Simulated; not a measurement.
The parent structure is C in the diamond structure (space group Fd-3m, No. 227; a = 3.5317 Å).

Now apply this change: a hydrostatic pressure of 0.9 GPa.

Calculations: unnamed code, LDA, PAW, cutoff 420 eV, no SOC.

Base, band edges from the VBM (valence, conduction): X -6.49, 4.78; W -8.62, 10.58; L -2.88, 8.51; Γ 0.00, 5.62; K -5.52, 5.70; U -5.52, 5.70 eV.

**Question.** Give the band edges at the high-symmetry points of the new zone, measured from its valence-band maximum.

**Answer.** 
```
point  valence edge (eV)  conduction edge (eV)
-----  -----------------  --------------------
Γ                   0.00                  5.63
X                  -6.50                  4.78
U                  -5.53                  5.70
K                  -5.53                  5.70
L                  -2.88                  8.52
W                  -8.64                 10.59
```

The gap is 4.18 eV, indirect, Γ → Γ–X (71 % along).

Load acts through the strain it causes; cell and atoms are relaxed under it. Whether these cells are dynamically stable was not tested.
